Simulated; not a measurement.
Rock-salt YAs, treated with PBE (PAW).

Run with plane-wave cutoff 520 eV, scalar-relativistic PAW data made under PBE.

Computed at the level's own relaxed cell.

**Question.** Estimate the lattice parameter a that the calculation returns.

**Answer.** 
- lattice parameter a: 5.825 Å

The computed numbers hold no vibrational or temperature effects.
